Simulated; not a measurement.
Take Li2Se in the anti-fluorite structure (space group Fm-3m, No. 225; a = 5.9448 Å) as the base. Axes: x, y, z lie along the cube axes.

All numbers come from plane-wave PAW DFT at the PBEsol level (unnamed code 420 eV), no spin-orbit coupling.

For the base:

| Property | Value |
|---|---|
| Pressure | 0.0 kbar |
| Valence-band top at Γ | 0.00, 0.00, 0.00 eV |
| Band gap | 2.82 eV |

It is then changed as follows: tensor shear ε_xy = +1.14 % (engineering shear γ = 0.0228), atoms relaxed at fixed cell.

**Question.** Predict the new pressure.

**Answer.** The pressure (mean of the normal stresses, compression positive) stays essentially unchanged (0.0 kbar against 0.2 kbar).

**Question.** Predict the new valence-band top at Γ.

**Answer.** The valence-band top at Γ (three highest levels, from the VBM) goes from 0.00, 0.00, 0.00 eV to 0.00, -0.05, -0.10 eV.

**Question.** What happens to the energy relative to the base?

**Answer.** The energy increases by 0.8 meV/atom.

**Question.** Predict the new band gap.

**Answer.** The band gap drops by 0.06 eV to 2.76 eV.

The cells carry an imposed strain or load. Whether these cells are dynamically stable was not tested.
